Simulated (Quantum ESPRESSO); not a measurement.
## Input and output of a self-consistent single point for H₄SO₅ (P2_1/c, 40 atoms in the cell) (Quantum ESPRESSO)

Method of the run: PBEsol, GBRV 1.5 ultrasoft (PBESOL) pseudopotentials (plane waves; Quantum ESPRESSO).

Input as run:

```fortran
&control
 calculation = 'scf'
 prefix = 'run'
 outdir = './work'
 pseudo_dir = './'
 tprnfor = .true.
 tstress = .true.
/
&system
 ibrav = 0
 nat = 40
 ntyp = 3
 ecutwfc = 40
 ecutrho = 200
 occupations = 'smearing'
 smearing = 'marzari-vanderbilt'
 degauss = 0.0073499
/
&electrons
 conv_thr = 1.0d-10
 mixing_beta = 0.3
/
ATOMIC_SPECIES
S     32.0600  s_pbesol_v1.4.uspp.F.UPF
O     15.9990  o_pbesol_v1.2.uspp.F.UPF
H      1.0080  h_pbesol_v1.4.uspp.F.UPF
CELL_PARAMETERS angstrom
   7.10247700     0.00000000     0.00000000
   0.00000000     6.98003800     0.00000000
  -2.27922100     0.00000000     7.85536500
ATOMIC_POSITIONS crystal
S     0.75032000    0.15816000    0.04183000
S     0.24968000    0.65816000    0.45817000
S     0.24968000    0.84184000    0.95817000
S     0.75032000    0.34184000    0.54183000
O     0.82689000    0.06899000    0.21041000
O     0.17311000    0.56899000    0.28959000
O     0.17311000    0.93101000    0.78959000
O     0.82689000    0.43101000    0.71041000
O     0.61382000    0.31432000    0.04153000
O     0.38618000    0.81432000    0.45847000
O     0.38618000    0.68568000    0.95847000
O     0.61382000    0.18568000    0.54153000
O     0.66823000    0.01651000    0.91126000
O     0.33177000    0.51651000    0.58874000
O     0.33177000    0.98349000    0.08874000
O     0.66823000    0.48349000    0.41126000
O     0.93770000    0.24719000    0.00759000
O     0.06230000    0.74719000    0.49241000
O     0.06230000    0.75281000    0.99241000
O     0.93770000    0.25281000    0.50759000
O     0.72575000    0.69970000    0.17478000
O     0.27425000    0.19970000    0.32522000
O     0.27425000    0.30030000    0.82522000
O     0.72575000    0.80030000    0.67478000
H     0.60830000    0.70740000    0.10530000
H     0.39170000    0.20740000    0.39470000
H     0.39170000    0.29260000    0.89470000
H     0.60830000    0.79260000    0.60530000
H     0.89750000    0.31440000    0.92200000
H     0.10250000    0.81440000    0.57800000
H     0.10250000    0.68560000    0.07800000
H     0.89750000    0.18560000    0.42200000
H     0.71240000    0.62540000    0.26630000
H     0.28760000    0.12540000    0.23370000
H     0.28760000    0.37460000    0.73370000
H     0.71240000    0.87460000    0.76630000
H     0.75620000    0.81790000    0.19270000
H     0.24380000    0.31790000    0.30730000
H     0.24380000    0.18210000    0.80730000
H     0.75620000    0.68210000    0.69270000
K_POINTS automatic
3 3 2  0 0 0
```

Log, with long lists cut:

```
     Message from routine setup:
     using ibrav=0 with symmetry is DISCOURAGED, use correct ibrav instead
     G-vector sticks info
     --------------------
     sticks:   dense  smooth     PW     G-vecs:    dense   smooth      PW
     Sum        2831    2251    611               125575    89807   12791

     bravais-lattice index     =            0
     lattice parameter (alat)  =      13.4217  a.u.
     unit-cell volume          =    2628.0317 (a.u.)^3
     number of atoms/cell      =           40
     number of atomic types    =            3
     number of electrons       =       160.00
     number of Kohn-Sham states=           96
     kinetic-energy cutoff     =      40.0000  Ry
     charge density cutoff     =     200.0000  Ry
     scf convergence threshold =      1.0E-10
     mixing beta               =       0.3000
     number of iterations used =            8  plain     mixing
     Exchange-correlation= SLA  PW   PSX  PSC
                           (   1   4  10   8   0   0   0)

     crystal axes: (cart. coord. in units of alat)
               a(1) = (   1.000000   0.000000   0.000000 )
               a(2) = (   0.000000   0.982761   0.000000 )
               a(3) = (  -0.320905   0.000000   1.106004 )

     reciprocal axes: (cart. coord. in units 2 pi/alat)
               b(1) = (  1.000000 -0.000000  0.290148 )
               b(2) = (  0.000000  1.017541 -0.000000 )
               b(3) = (  0.000000  0.000000  0.904156 )

     ./s_pbesol_v1.4.uspp.F.UPF
     Pseudo is Ultrasoft + core correction, Zval =  6.0
     Using radial grid of  907 points,  6 beta functions with:
     Q(r) pseudized with  8 coefficients,  rinner =    1.300   1.300   1.300
                                                       1.300   1.300

     ./o_pbesol_v1.2.uspp.F.UPF
     Pseudo is Ultrasoft + core correction, Zval =  6.0
     Using radial grid of  737 points,  5 beta functions with:
   [... lines left out ...]
        38        H      tau(  38) = (   0.1451859   0.3124197   0.3398749  )
        39        H      tau(  39) = (  -0.0152667   0.1789608   0.8928767  )
        40        H      tau(  40) = (   0.5339090   0.6703413   0.7661287  )

     number of k points=     8  Marzari-Vanderbilt smearing, width (Ry)=  0.0073
                       cart. coord. in units 2pi/alat
        k(    1) = (   0.0000000   0.0000000   0.0000000), wk =   0.1111111
        k(    2) = (   0.0000000   0.0000000  -0.4520781), wk =   0.1111111
        k(    3) = (   0.0000000   0.3391804   0.0000000), wk =   0.2222222
        k(    4) = (   0.0000000   0.3391804  -0.4520781), wk =   0.2222222
        k(    5) = (   0.3333333   0.0000000   0.0967161), wk =   0.2222222
        k(    6) = (   0.3333333   0.0000000  -0.3553620), wk =   0.2222222
        k(    7) = (   0.3333333   0.3391804   0.0967161), wk =   0.4444444
        k(    8) = (   0.3333333   0.3391804  -0.3553620), wk =   0.4444444

     Dense  grid:   125575 G-vectors     FFT dimensions: (  64,  60,  72)

     Smooth grid:    89807 G-vectors     FFT dimensions: (  60,  54,  64)

     Initial potential from superposition of free atoms

     starting charge     159.9997, renormalised to     160.0000
     Self-consistent Calculation

     iteration #  1     ecut=    40.00 Ry     beta= 0.30
     Davidson diagonalization with overlap
     ethr =  1.00E-02,  avg # of iterations =  3.0

     total energy              =    -757.81009288 Ry
     estimated scf accuracy    <       6.80762514 Ry

     iteration #  2     ecut=    40.00 Ry     beta= 0.30
     Davidson diagonalization with overlap
     ethr =  4.25E-03,  avg # of iterations =  2.0

     total energy              =    -758.61368837 Ry
     estimated scf accuracy    <       0.59288107 Ry

     iteration #  3     ecut=    40.00 Ry     beta= 0.30
     Davidson diagonalization with overlap
     ethr =  3.71E-04,  avg # of iterations =  8.8

     total energy              =    -758.68880418 Ry
     estimated scf accuracy    <       0.13498913 Ry

   [... 9 blocks of this kind left out ...]

     iteration # 13     ecut=    40.00 Ry     beta= 0.30
     Davidson diagonalization with overlap
     ethr =  2.95E-12,  avg # of iterations =  2.0

     total energy              =    -758.70040382 Ry
     estimated scf accuracy    <          3.5E-10 Ry

     iteration # 14     ecut=    40.00 Ry     beta= 0.30
     Davidson diagonalization with overlap
     ethr =  2.19E-13,  avg # of iterations =  2.4
     End of self-consistent calculation

          k = 0.0000 0.0000 0.0000 ( 11233 PWs)   bands (ev):

   -22.9174 -22.8294 -22.8254 -22.8168 -22.3844 -22.3413 -22.3138 -22.2791
   -19.5398 -19.5051 -19.3806 -19.3598 -17.7127 -17.6902 -17.6539 -17.6385
   -17.6205 -17.5833 -17.5748 -17.5571  -9.9298  -9.8926  -9.7948  -9.7923
    -9.5753  -9.5645  -9.0911  -9.0028  -8.8335  -8.7661  -8.7409  -8.6874
    -6.2431  -6.1263  -6.1027  -5.8578  -5.1119  -5.0098  -5.0016  -4.7867
    -4.6353  -4.6323  -4.5819  -4.5746  -4.0272  -4.0226  -3.8253  -3.7306
    -3.5270  -3.3815  -3.2756  -3.2257  -2.3162  -2.2525  -2.1967  -2.1217
    -1.8872  -1.8032  -1.7793  -1.6498  -1.6321  -1.6166  -1.3667  -1.3368
    -1.2447  -1.1115  -1.0997  -1.0536  -0.2644  -0.1695  -0.0474   0.0437
     0.1270   0.1736   0.2980   0.3336   0.4816   0.5965   0.7241   0.8195
     6.5600   8.6996   9.0159   9.0833   9.3233   9.4362   9.5251   9.6267
     9.7097   9.9011   9.9682   9.9717   9.9893  10.0953  10.1715  10.2181

          k = 0.0000 0.0000-0.4521 ( 11226 PWs)   bands (ev):

   -22.8753 -22.8753 -22.8193 -22.8193 -22.3420 -22.3420 -22.3200 -22.3200
   -19.4588 -19.4588 -19.4292 -19.4292 -17.6810 -17.6810 -17.6710 -17.6710
   -17.6054 -17.6054 -17.5615 -17.5615  -9.9122  -9.9122  -9.8794  -9.8794
    -9.2949  -9.2949  -9.1702  -9.1702  -8.8525  -8.8525  -8.7389  -8.7389
    -6.1662  -6.1662  -6.0234  -6.0234  -5.0394  -5.0394  -4.8287  -4.8287
    -4.7531  -4.7531  -4.5806  -4.5806  -3.8528  -3.8528  -3.7597  -3.7597
    -3.5390  -3.5390  -3.2948  -3.2948  -2.2798  -2.2798  -2.1150  -2.1150
    -1.8401  -1.8401  -1.6833  -1.6833  -1.5723  -1.5723  -1.3968  -1.3968
    -1.2653  -1.2653  -1.0817  -1.0817  -0.1823  -0.1823  -0.0579  -0.0579
     0.1434   0.1434   0.2920   0.2920   0.6449   0.6449   0.7131   0.7131
     7.4656   7.4656   9.0413   9.0413   9.3977   9.3977   9.5345   9.5345
     9.6082   9.6082   9.8336   9.8336  10.1094  10.1094  10.2993  10.2993

   [... 6 blocks of this kind left out ...]

     the Fermi energy is     2.5471 ev

!    total energy              =    -758.70040391 Ry
     estimated scf accuracy    <          5.8E-11 Ry
   [... lines left out ...]

     convergence has been achieved in  14 iterations

     Forces acting on atoms (cartesian axes, Ry/au):

     atom    1 type  1   force =    -0.03755376   -0.02329500    0.05800890
     atom    2 type  1   force =     0.03755376   -0.02329500   -0.05800890
     atom    3 type  1   force =     0.03755376    0.02329500   -0.05800890
     atom    4 type  1   force =    -0.03755376    0.02329500    0.05800890
     atom    5 type  2   force =     0.00120767   -0.00748881   -0.00590738
     atom    6 type  2   force =    -0.00120767   -0.00748881    0.00590738
   [... 29 lines left out ...]
     atom   36 type  3   force =    -0.03991207    0.10392153    0.15999292
     atom   37 type  3   force =     0.12779838    0.44871534    0.11198663
     atom   38 type  3   force =    -0.12779838    0.44871534   -0.11198663
     atom   39 type  3   force =    -0.12779838   -0.44871534   -0.11198663
     atom   40 type  3   force =     0.12779838   -0.44871534    0.11198663

     Total force =     2.330047     Total SCF correction =     0.000030

          total   stress  (Ry/bohr**3)                   (kbar)     P=      222.58
   0.00090903   0.00000000   0.00055391          133.72        0.00       81.48
   0.00000000   0.00178000   0.00000000            0.00      261.85        0.00
   0.00055391   0.00000000   0.00185013           81.48        0.00      272.16

   JOB DONE.
```

The run converged in 14 iterations.

The starting cell comes from a database of published, mostly measured structures (it also holds non-ambient and calculated ones), without a prior relaxation at this level. Its lattice was rescaled by a random factor within 2.5 % of one. The O–H bonds are too short, as is usual for hydrogen positions from X-ray diffraction, and forces reach about 16 eV/Å. Most of the pressure of about 22 GPa comes from these compressed bonds, so it doesn't show how far the cell is from its equilibrium volume. The hydrogen positions need relaxing first.

Cost on one core of a shared machine: roughly 3 min.
